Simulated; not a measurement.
# K2NaYF6: response to strain

Take K₂NaYF₆ (space group Fm-3m, No. 225; a = 8.729 Å; a cell from a computed database, its experimental status unchecked) as the base. Axes: x, y, z lie along the cube axes.

Strains are applied to the cell and any free atomic positions relax; under biaxial strain the out-of-plane vector relaxes too.

Level of theory: r2SCAN, PAW, 500 eV (scalar-relativistic without spin-orbit coupling), earlier PAW set.

Notes on the quantities. energy relative to the base: free energy F; pressure: mean of the normal stresses, compression positive.

| case | energy relative to the base | band gap | electron mass | pressure | shortest interatomic distance |
|---|---|---|---|---|---|
| base | 0 meV/atom | 7.34 eV | 0.56 mₑ (at Γ) | 0.00 GPa | 2.150 Å |
| biaxial strain +3.40 %, plane normal [001], relaxed out of plane | +10 meV/atom | 7.09 eV | 0.57 mₑ (at Γ) | -1.80 GPa | 2.141 Å |
| biaxial strain −0.87 %, plane normal [110], relaxed out of plane | +0.6 meV/atom | 7.38 eV | 0.56 mₑ (at Γ) | 0.45 GPa | 2.142 Å |
| biaxial strain −4.27 %, plane normal [111], relaxed out of plane | +11 meV/atom | 7.35 eV | 0.56 mₑ out of plane, 0.59 mₑ in plane (at Γ) | 1.62 GPa | 2.145 Å |
| isotropic strain −1.13 % | +2.7 meV/atom | 7.49 eV | 0.55 mₑ (at Γ) | 1.58 GPa | 2.139 Å |
| isotropic strain +1.46 % | +3.9 meV/atom | 7.15 eV | 0.57 mₑ (at Γ) | -1.63 GPa | 2.163 Å |
| uniaxial strain ε_xx = −2.89 % | … | … | 0.56 mₑ (at Γ) | … | … |
| uniaxial strain ε_zz = +1.11 % | +0.5 meV/atom | 7.28 eV | 0.56 mₑ (at Γ) | -0.43 GPa | 2.150 Å |

Question: Fill in the withheld entries from the trend.

Answer: 
- uniaxial strain ε_xx = −2.89 %, energy relative to the base: +4.5 meV/atom
- uniaxial strain ε_xx = −2.89 %, band gap: 7.46 eV
- uniaxial strain ε_xx = −2.89 %, pressure: 1.45 GPa
- uniaxial strain ε_xx = −2.89 %, shortest interatomic distance: 2.118 Å

Effective masses come from finite differences of ±0.01 Å⁻¹. Whether these cells are dynamically stable was not tested.
